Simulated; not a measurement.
## Mg2Sn: Mg → Zr

Base system: Mg₂Sn (space group Fm-3m, No. 225; a = 6.747 Å).

Now apply this change: Zr takes the place of Mg on all its sites, then cell and atoms are relaxed.

Method: PBEsol (PAW; 420 eV plane waves; no spin-orbit coupling). Γ-centred 12×12×12 mesh, Fermi–Dirac width 0.05 eV.

The lattice parameter a falls by 0.050 Å (6.747 Å → 6.697 Å) and the space group remains Fm-3m (No. 225). The shortest interatomic distance drops by 0.0217 Å (2.921 Å → 2.900 Å) and the band gap remains zero at this level. For Mg₂Sn this is a miss of PBEsol, which makes the bands overlap: the real compound is a narrow-gap semiconductor.

Final structure:

```
Zr2Sn
1.0
    0.00000     3.34827     3.34827
    3.34827     0.00000     3.34827
    3.34827     3.34827     0.00000
Sn Zr
1 2
Direct
  0.00000   0.00000   0.00000
  0.25000   0.25000   0.25000
  0.75000   0.75000   0.75000
```

Stability against distortions was not tested. As relaxed here, Zr2Sn is a hypothetical phase, not in the database extracts checked. The final runs are not spin-polarised. Zr2Sn has a high density of states at the Fermi level and may be magnetic at this level.
